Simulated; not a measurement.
Start of a relaxation of (Ga,Zn)(P,S) alloy cell GaZn3PS3 (zinc blende start), prepared with a machine-learned potential:

```yaml
crystal:
  lattice:
    - [-5.52573, 5.51949, 5.52708]
    - [5.51576, -5.52258, 5.52019]
    - [5.52592, 5.52276, -5.53016]
  atoms:
    - { symbol: Zn, position: [0.00226, 0.22904, 0.72655] }
    - { symbol: Zn, position: [0.99669, 0.48910, 0.50100] }
    - { symbol: Ga, position: [0.98450, 0.74783, 0.26726] }
    - { symbol: Zn, position: [0.24283, 0.01468, 0.76215] }
    - { symbol: Zn, position: [0.99943, 0.00413, 0.99176] }
    - { symbol: Zn, position: [0.23825, 0.24569, 0.49888] }
    - { symbol: Zn, position: [0.25407, 0.50534, 0.25467] }
    - { symbol: Zn, position: [0.50509, 0.75588, 0.75326] }
    - { symbol: Ga, position: [0.26165, 0.74233, 0.99634] }
    - { symbol: Zn, position: [0.49540, 0.99870, 0.49890] }
    - { symbol: Ga, position: [0.49469, 0.25180, 0.23165] }
    - { symbol: Ga, position: [0.73997, 0.48914, 0.74949] }
    - { symbol: Zn, position: [0.50804, 0.49579, 0.00644] }
    - { symbol: Zn, position: [0.76442, 0.76769, 0.50250] }
    - { symbol: Zn, position: [0.77179, 0.00887, 0.26292] }
    - { symbol: Zn, position: [0.74645, 0.24852, 0.99838] }
    - { symbol: S, position: [0.24920, 0.50775, 0.00736] }
    - { symbol: S, position: [0.25622, 0.75108, 0.75884] }
    - { symbol: S, position: [0.24721, 0.99083, 0.49143] }
    - { symbol: P, position: [0.50378, 0.24891, 0.99889] }
    - { symbol: S, position: [0.26103, 0.25905, 0.25738] }
    - { symbol: S, position: [0.50788, 0.50501, 0.74552] }
    - { symbol: S, position: [0.49488, 0.75266, 0.50176] }
    - { symbol: S, position: [0.74888, 0.00053, 0.99684] }
    - { symbol: S, position: [0.48802, 0.00025, 0.25006] }
    - { symbol: S, position: [0.74453, 0.25190, 0.74454] }
    - { symbol: S, position: [0.73592, 0.48898, 0.50389] }
    - { symbol: S, position: [0.00819, 0.73897, 0.99316] }
    - { symbol: P, position: [0.74243, 0.74797, 0.24219] }
    - { symbol: P, position: [0.99397, 0.99545, 0.75494] }
    - { symbol: P, position: [0.00431, 0.25922, 0.49902] }
    - { symbol: S, position: [0.00801, 0.50695, 0.25203] }
```

These are PBE (plane waves to 420 eV, PAW) values and carry that method's errors. Spin–orbit coupling is left out. Its k-point mesh 3×3×3, Fermi–Dirac width 0.01 eV.

Held fixed: nothing of the cell; free forces relaxed under 0.03 eV/Å.

Problem. What does it relax into, and how much energy is released?

Solution. The energy falls by 0.405 eV, and the end has space group P1.

```yaml
crystal:
  lattice:
    - [-5.48762, 5.48231, 5.49821]
    - [5.49377, -5.48068, 5.50272]
    - [5.48456, 5.47761, -5.49660]
  atoms:
    - { symbol: Zn, position: [0.00166, 0.23582, 0.73559] }
    - { symbol: Zn, position: [0.00294, 0.49462, 0.50233] }
    - { symbol: Ga, position: [0.98914, 0.74826, 0.25819] }
    - { symbol: Zn, position: [0.24324, 0.00656, 0.75968] }
    - { symbol: Zn, position: [0.99857, 0.01089, 0.99358] }
    - { symbol: Zn, position: [0.23837, 0.24649, 0.49887] }
    - { symbol: Zn, position: [0.25705, 0.50774, 0.25438] }
    - { symbol: Zn, position: [0.50955, 0.75602, 0.75497] }
    - { symbol: Ga, position: [0.25206, 0.74586, 0.99735] }
    - { symbol: Zn, position: [0.49591, 0.99583, 0.50029] }
    - { symbol: Ga, position: [0.49229, 0.24738, 0.23437] }
    - { symbol: Ga, position: [0.74142, 0.48812, 0.74302] }
    - { symbol: Zn, position: [0.50927, 0.49772, 0.00689] }
    - { symbol: Zn, position: [0.75795, 0.76598, 0.50126] }
    - { symbol: Zn, position: [0.77350, 0.00598, 0.25866] }
    - { symbol: Zn, position: [0.74625, 0.25054, 0.00578] }
    - { symbol: S, position: [0.25145, 0.50559, 0.00164] }
    - { symbol: S, position: [0.25405, 0.75043, 0.75596] }
    - { symbol: S, position: [0.24725, 0.99330, 0.49492] }
    - { symbol: P, position: [0.49911, 0.24689, 0.99483] }
    - { symbol: S, position: [0.25514, 0.25395, 0.25463] }
    - { symbol: S, position: [0.50401, 0.49894, 0.74685] }
    - { symbol: S, position: [0.49948, 0.75178, 0.50248] }
    - { symbol: S, position: [0.75236, 0.00304, 0.00153] }
    - { symbol: S, position: [0.49245, 0.99777, 0.24575] }
    - { symbol: S, position: [0.74780, 0.25041, 0.74916] }
    - { symbol: S, position: [0.74137, 0.49404, 0.49899] }
    - { symbol: S, position: [0.99829, 0.74174, 0.99732] }
    - { symbol: P, position: [0.74348, 0.74846, 0.24502] }
    - { symbol: P, position: [0.99687, 0.99717, 0.75103] }
    - { symbol: P, position: [0.00148, 0.25609, 0.50123] }
    - { symbol: S, position: [0.00625, 0.50659, 0.25344] }
```
